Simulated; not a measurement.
Cell and atoms of amorphous silicon carbide (Si$_{24}$C$_{40}$):

```xyz
64
Lattice="8.8002 -0.1543 0.5782 -0.1543 9.2712 -0.3628 0.5782 -0.3628 8.8807" Properties=species:S:1:pos:R:3 pbc="T T T"
Si     7.8309     1.6149     1.8642
Si     0.8716     3.9365     3.2740
Si     4.6439     6.3859     5.9390
Si     0.3574     6.9994     5.6548
Si     6.1870     4.0961     0.6821
Si     6.5130     8.2502     4.8190
Si     5.2059     2.2180     8.7151
Si     4.5260     1.9650     5.5827
Si     4.2254     1.7482     2.3279
Si     6.3873     4.2657     6.7901
Si     3.4842     4.3631     7.9285
Si     5.9088     8.2156     8.0707
Si     7.8442     2.4021     6.4741
Si     2.7775     0.9158     0.2862
Si     3.7890     8.6143     3.9454
Si     1.2324     3.2103     8.2421
Si     8.8584     0.0898     7.2877
Si     8.2735     6.2749     8.6670
Si     2.1754     4.1757     5.2523
Si     5.2692     4.4994     4.0231
Si     5.0616     6.6959     1.9621
Si     2.5636     7.1777     7.8663
Si     3.0341     5.9401     2.8255
Si     2.6427    -0.0992     7.0178
C      0.9594     7.1569     3.9388
C      1.9296     8.8352     2.4227
C      6.2920     5.4987     5.3662
C      0.8580     2.0220     3.4409
C      2.1429     7.6600     3.2600
C      1.7344     4.6129     7.0478
C      7.8148     8.1723     8.3112
C      5.9480     5.0200     2.3142
C      6.6905     5.2841     8.3748
C      7.7383     2.9368     0.5008
C      5.5430     2.5477     3.9428
C      7.4670     6.5409     5.1744
C      8.7902     1.8760     8.0064
C      0.5750     1.3308     2.1970
C      2.3029     3.8964     0.7472
C      3.5977     5.3182     4.6157
C      7.9469    -0.1207     1.0176
C      4.6921     0.7592     0.4669
C      4.7952     3.1637     7.0908
C      0.9479    -0.0073     2.0572
C      2.7865     2.4091     5.0525
C      8.1705     6.1676     2.6875
C      7.3788     4.9092     2.7403
C      8.2077     1.7519     4.7434
C      7.7863     0.5406     5.6208
C      2.1808     1.6686     4.0660
C      3.0819     2.6420     0.9882
C      8.2540     6.9547     1.5621
C      8.5147     6.5635     4.0475
C      7.1493     2.4350     3.6428
C      4.1900     6.0701     7.9055
C      5.2071     8.2576     6.2132
C      2.9824     0.6391     3.3234
C      5.3727     7.9680     3.3261
C      2.0213     4.6440     2.0089
C      4.3025     0.0441     6.0488
C      1.1188     6.0518     7.1642
C      7.8597     3.7863     3.3819
C      8.6523     8.3464     1.4557
C      5.5212     6.3860     8.7070
```

All values below come from PBE, scalar-relativistic without spin-orbit coupling (plane waves to 420 eV, PAW).

Preparation: random packing, a CHGNet melt and quench, and a DFT relaxation. The hot cell started wider than the set density and was brought back towards it in steps. It is the lowest in DFT energy of 2 quenches. It is a model cell: composition and starting density were chosen by hand, and all elements were melted together. No dispersion term was used. A short ab initio anneal came between quench and relaxation. Its density started from a set value of 2.66 and ended at 2.66 g/cm³. The simulated quench (nominally 210 K/ps over its main leg) is rapid and tends to freeze in more defects than a deposited or slowly cooled glass has. Values belong to this one cell and scatter from quench to quench. The volume was held where the preparation left it and the shape relaxed, at a PBE pressure of -5.3 GPa (tension). Stress components on the final sampling reach 6.9 GPa. On a 2×2×2 Γ-centred mesh force components of up to 0.29 eV/Å stay, since the relaxation ran on one k-point at (1/4, 1/4, 1/4). Cycles of charging lowered its energy after that relaxation.

Bonds are counted up to Si-Si 2.66 Å, Si-C 2.28 Å, C-C 1.82 Å.

Q: Give the coordination numbers, mean bond lengths and angles.

A: 
- Mean coordination of Si = 4.46 (1 with 3, 14 with 4, 6 with 5, 3 with 6)
- Mean coordination of C = 3.62 (15 with 3, 25 with 4)
- Mean Si-C bond = 1.947 Å (spread 0.076 Å, 79 counted)
- Mean C-C bond = 1.504 Å (spread 0.082 Å, 33 counted)
- Mean Si-Si bond = 2.505 Å (spread 0.137 Å, 14 counted)
- Bond angle at Si = mean 103.2°, spread 28.2°
- Bond angle at C = mean 111.2°, spread 15.5°
